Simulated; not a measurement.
Take Mn₃GaN in the anti-perovskite structure (space group Pm-3m, No. 221; a = 3.723 Å; ferromagnetic) as the base. Axes: x, y, z lie along the cube axes.

All numbers come from PBEsol (PAW, no spin-orbit coupling).

Base values:

- Pressure = 0.0 GPa

One thing is altered: uniaxial strain ε_zz = +2.79 %, all other strain components held at zero; the atoms relax in the strained cell.

**Question.** Predict the new energy relative to the base.

**Answer.** The energy goes up by 12 meV/atom.

**Question.** Estimate the effect on the pressure.

**Answer.** The pressure (mean of the normal stresses, compression positive) goes from zero to -6.4 GPa.

These values belong to a low-moment ferromagnetic state (about 0.84 μB per Mn in the base). Real Mn₃GaN is a non-collinear antiferromagnet at low temperature, with larger moments and a larger lattice constant; that order was not tried here. Without a gap, meshes like the base's 13×13×13 leave anisotropic stresses uncertain by several tenths of a GPa, and small strain energies with them. Whether these cells are dynamically stable was not tested.
